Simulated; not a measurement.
The parent structure is AlAs in the zinc blende structure (space group F-43m, No. 216; a = 5.728 Å). Axes: x, y, z lie along the cube axes.

Modification: a free-standing slab of 2 layers (4 atoms, 2 a layer) is cut normal to [110], with 15 Å of vacuum and the in-plane cell held at bulk.

Level of theory: PBE, PAW, 420 eV (no spin-orbit coupling).

**Question.** Give the band edges at the high-symmetry points of the new zone, measured from its valence-band maximum.

**Answer.** 
```csv
point,valence edge (eV),conduction edge (eV)
Γ,0.00,2.13
X,-0.46,1.98
Z,-0.21,2.67
U,-0.99,3.21
```

The gap is 1.94 eV, indirect, Γ → Γ–X (90 % along).

Whether these cells are dynamically stable was not tested. k-point labels follow each cell's own Brillouin zone.
